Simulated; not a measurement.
Input:

```xyz
1
Lattice="3.2634 0.0000 0.0000 0.0000 3.2634 0.0000 1.6317 -1.6317 1.5629" Properties=species:S:1:pos:R:3 pbc="T T T"
W      0.0000     0.0000     0.0000
```

No spin polarisation.

The values are results of PBE, PAW, 420 eV (no spin-orbit coupling), not measurements. k-mesh 29×29×29 (Γ-centred); smearing 0.1 eV (Fermi–Dirac).

Task: What is the computed band gap?

Result: Zero.

Task: Predict the mean in-plane stress (compression positive).

Result: -12.8 GPa.

The cells carry an imposed strain or load. Stability against distortions was not tested. The final runs are not spin-polarised. The cell was made from W in the bcc (W type) structure (space group Im-3m, No. 229) by this change: biaxial strain +2.50 %, plane normal [001], relaxed out of plane.
